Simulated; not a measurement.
Start of a relaxation of (Ru,Ti) alloy cell Ru7Ti (hexagonal close-packed start), prepared with a machine-learned potential:

```
CELL_PARAMETERS angstrom
      1.35843    -7.07274    -4.34864
     -1.36672     7.08066    -4.36431
      6.86656     2.36446     4.36086
ATOMIC_POSITIONS crystal
  Ru 0.53073 0.36993 0.16349
  Ru 0.30607 0.50584 0.04776
  Ru 0.78044 0.99170 0.04629
  Ru 0.28067 0.98918 0.52532
  Ru 0.53856 0.62220 0.41831
  Ru 0.05140 0.13276 0.42462
  Ru 0.29022 0.75080 0.29516
  Ru 0.78692 0.23842 0.28369
  Ru 0.05051 0.88039 0.16557
  Ti 0.55689 0.14676 0.91254
  Ru 0.28244 0.24153 0.78404
  Ru 0.54398 0.87357 0.67225
  Ru 0.05025 0.38671 0.67200
  Ru 0.79435 0.49771 0.53767
  Ru 0.02314 0.61025 0.90931
  Ru 0.79296 0.75321 0.78533
  Ru 0.46436 0.13130 0.32995
  Ru 0.20200 0.24880 0.21425
  Ru 0.72480 0.75856 0.22141
  Ru 0.21037 0.75953 0.70782
  Ru 0.46754 0.37448 0.58845
  Ru 0.95649 0.87203 0.58174
  Ru 0.20921 0.50132 0.46272
  Ti 0.70835 0.00635 0.46221
  Ru 0.94476 0.61236 0.32568
  Ti 0.42762 0.84848 0.06324
  Ru 0.21199 0.99979 0.95883
  Ru 0.46074 0.62262 0.83172
  Ti 0.97268 0.13515 0.85747
  Ru 0.70442 0.24395 0.70368
  Ru 0.96760 0.38194 0.08591
  Ru 0.70753 0.51240 0.96158
```

The numbers are results of PBE (plane waves to 420 eV, PAW), not measurements. Scalar-relativistic, without spin–orbit coupling; the runs are not spin-polarised. Its k-point mesh 5×5×5, Fermi–Dirac width 0.05 eV.

Held fixed: nothing of the cell; free forces relaxed under 0.03 eV/Å.

Q: What does it relax into, and how much energy is released?

A: The energy falls by 0.613 eV, and the end has space group P1.

```
CELL_PARAMETERS angstrom
      1.36009    -7.07872    -4.32359
     -1.35942     7.09169    -4.34458
      6.85465     2.36608     4.33004
ATOMIC_POSITIONS crystal
  Ru 0.54078 0.37562 0.16716
  Ru 0.29165 0.50088 0.03988
  Ru 0.78747 0.99689 0.04319
  Ru 0.29053 0.99816 0.53779
  Ru 0.53782 0.62084 0.41716
  Ru 0.04496 0.12858 0.41646
  Ru 0.28714 0.74862 0.29305
  Ru 0.79519 0.25545 0.29132
  Ru 0.04358 0.87755 0.16664
  Ti 0.54816 0.13516 0.90840
  Ru 0.28839 0.25054 0.78603
  Ru 0.53789 0.86649 0.66507
  Ru 0.04871 0.38114 0.66884
  Ru 0.79042 0.49858 0.53924
  Ru 0.03511 0.61811 0.91425
  Ru 0.78690 0.74592 0.78787
  Ru 0.45679 0.12648 0.33335
  Ru 0.21080 0.25092 0.21164
  Ru 0.71150 0.74868 0.21080
  Ru 0.20514 0.74769 0.70599
  Ru 0.46093 0.37345 0.58623
  Ru 0.96112 0.87266 0.58337
  Ru 0.20890 0.49853 0.45765
  Ti 0.70911 0.00320 0.46297
  Ru 0.95428 0.62458 0.33288
  Ti 0.44598 0.86636 0.07500
  Ru 0.20905 0.99930 0.96181
  Ru 0.45799 0.62326 0.83082
  Ti 0.96883 0.12720 0.85240
  Ru 0.71137 0.25417 0.70713
  Ru 0.96302 0.38093 0.08419
  Ru 0.71047 0.50406 0.96145
```
